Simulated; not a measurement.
# TaS₂ (R3m, No. 160, 3 atoms in the cell; start mp-10014; a measured phase of this formula has another space group): properties by level of theory

| level (code) | equilibrium lattice constant a (Å) | lattice parameter c (Å) |
|---|---|---|
| PBE | 3.341 | 20.937 |
| PBEsol | (withheld) | 18.435 |
| PBE-D3(BJ) | 3.301 | 17.873 |
| PBE-D4 | (withheld) | (withheld) |

Problem. What belongs in the gaps?

Solution. 
- PBEsol, equilibrium lattice constant a (Å): 3.294
- PBE-D4, equilibrium lattice constant a (Å): 3.311
- PBE-D4, lattice parameter c (Å): 18.197

Caveats: the relaxation could not lower the start's symmetry, so the cell can be a saddle point above a distorted one (PBE, PBEsol, PBE-D3(BJ), PBE-D4). The program's density-functional and Hartree–Fock values are scalar-relativistic unless marked +SOC, with PAW data made under PBE.

A start named mp-… is a Materials Project structure, which need not be a measured phase.
